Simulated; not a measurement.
# Sb: thickness series

Start from Sb in the A7 type structure (space group R-3m, No. 166; a = 4.328 Å, c = 11.344 Å (hexagonal axes); layered).

Free-standing slabs (2 atom(s) a layer) normal to the stacking axis with 15 Å of vacuum; in-plane cell relaxed.

Level of theory: r2SCAN+rVV10 (PAW, no spin-orbit coupling).

Notes on the quantities. excess energy per area of both faces: slab less bulk energy over the cell's area: twice a surface energy; uncertain by up to 0.06 J/m².

```tsv
variant	band gap	excess energy per area of both faces	in-plane lattice parameter a	thickness between the outermost nuclei
base	zero	–	4.328 Å	–
1 layer	1.50 eV	(withheld)	4.070 Å	1.62 Å
2 layers	0.22 eV	0.53 J/m²	4.195 Å	5.55 Å
3 layers	zero	0.6 J/m²	4.235 Å	(withheld)
```

Q: What belongs in the blanks?

A: 
- 1 layer, excess energy per area of both faces: 0.43 J/m²
- 3 layers, thickness between the outermost nuclei: 9.41 Å

Slab and bulk use different k-meshes, which limits the precision of the excess energy. With Sb present, leaving out spin-orbit coupling can change the band edges. Stability against distortions was not tested. Bulk Sb is a semimetal, so its zero gap is real; whether the two- and three-layer slabs have a small gap or none can depend on the functional.
